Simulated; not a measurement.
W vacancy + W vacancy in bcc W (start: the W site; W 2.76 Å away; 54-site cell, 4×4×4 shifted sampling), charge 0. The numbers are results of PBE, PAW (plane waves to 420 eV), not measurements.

| Property | Result |
|---|---|
| total energy of the defect cell | -540004.2186 eV |
| total energy of the perfect cell | -560780.3007 eV |
| μ(W) in bcc W, atoms added −2 | -10384.8208 eV |
| Δμ(W), host crystal and elements as references | 0.000 eV |

Q: Work out the formation energy.

A: E_f = E(defect) − E(perfect) − Σ n μ = 20776.082 − (20769.642) = 6.44 eV.
